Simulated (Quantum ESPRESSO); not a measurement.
## Sensitivity of a calculation on CoSn₂ (I4/mcm, 6 atoms in the cell) to its settings

```xyz
6
Lattice="3.1522 -3.1522 2.7253 3.1522 3.1522 2.7253 -3.1522 -3.1522 2.7253" Properties=species:S:1:pos:R:3 pbc="T T T"
Co     0.0000     0.0000     1.3626
Co     0.0000     0.0000     4.0879
Sn    -1.0505     2.1017     0.0000
Sn    -2.1017     1.0505     2.7253
Sn     1.0505     2.1017     2.7253
Sn    -4.2027     1.0505     0.0000
```

Base run A: PBEsol, PSlibrary PAW (PBE) pseudopotentials (Quantum ESPRESSO), self-consistent single point.

Its settings: ecutwfc = 55 Ry; ecutrho = 330 Ry; occupations = smearing; smearing = marzari-vanderbilt; degauss = 0.0036749 Ry; input_dft = pbesol; potentials = {Co: Co.pbe-n-kjpaw_psl.1.0.0.UPF, Sn: Sn.pbe-dn-kjpaw_psl.1.0.0.UPF}; K_POINTS = automatic 5 5 5 0 0 0; conv_thr = 1e-10 Ry; mixing_beta = 0.5.

The starting cell comes from a database of computed structures (which also holds hypothetical and non-ambient phases and stackings), without a prior relaxation at this level. Spin polarisation is off. In the base run, with a pressure of about -3 GPa the cell is away from its equilibrium volume at this level.

ΔF is the free energy per atom less that of run A. A dash stands where there is no value to compare (another energy zero or no entropy term, no result, no spin, no clean gap, or a mesh too coarse for one). Total energies depend on the potentials, the functional and any Hubbard or dispersion term, so they are compared only between runs that share all of them.

Runs:
- B: input_dft: pbesol → vdw-df-cx [vdW-DF-cx]
- C: ecutwfc: 55 Ry → 100 Ry; ecutrho: 330 Ry → default; input_dft: pbesol → default; pseudopotentials: {Co: Co.pbe-n-kjpaw_psl.1.0.0.UPF, Sn: Sn.pbe-dn-kjpaw_psl.1.0.0.UPF} → {Co: Co.upf, Sn: Sn.upf} [PseudoDojo fully relativistic norm-conserving files made for PBEsol, so the functional is still PBEsol]
- D: K_POINTS: automatic 5 5 5 0 0 0 → automatic 6 6 6 1 1 1
- E: ecutrho: 330 Ry → 110 Ry
- F: ecutwfc: 55 Ry → 63 Ry; ecutrho: 330 Ry → 378 Ry
- G: occupations: smearing → tetrahedra_opt; smearing: marzari-vanderbilt → default; degauss: 0.0036749 Ry → default
- H: startingwfc: default → random
- I: mixing_beta: 0.5 → 0.2; mixing_mode: default → TF
- J: ecutwfc: 55 Ry → 50 Ry; ecutrho: 330 Ry → 400 Ry; input_dft: pbesol → default; pseudopotentials: {Co: Co.pbe-n-kjpaw_psl.1.0.0.UPF, Sn: Sn.pbe-dn-kjpaw_psl.1.0.0.UPF} → {Co: co_pbesol_v1.2.uspp.F.UPF, Sn: sn_pbesol_v1.4.uspp.F.UPF}

```tsv
run	ΔF (meV/atom)	pressure (GPa)	largest force (eV/Å)	k-points	valence electrons
A	0.00	-3.42	0.022	18	74
B	–	-2.61	0.005	18	74
C	–	-2.19	0.036	18	90
D	13.8	-3.21	0.018	28	74
E	-15.6	-2.69	0.004	18	74
F	-44.9	-3.47	0.021	18	74
G	11.5	-3.23	0.024	18	74
H	0.00	-3.42	0.021	18	74
I	0.00	-3.42	0.021	18	74
J	–	-4.66	0.038	18	90
```

Run F against A: The free energy goes down by 44.9 meV/atom, the pressure moves little (-3.42 to -3.47 GPa) and the largest force moves little (0.022 to 0.021 eV/Å).

Run G against A: The free energy goes up by 11.5 meV/atom, the pressure goes from -3.42 to -3.23 GPa and the size of the largest force hardly changes (0.022 to 0.024 eV/Å).

Run D against A: The free energy goes up by 13.8 meV/atom, the pressure goes from -3.42 to -3.21 GPa and the forces on the Sn atoms reverse direction, though their size stays similar (0.022 and 0.018 eV/Å). The 5 5 5 mesh is thus too coarse to give even the sign of these small forces reliably.
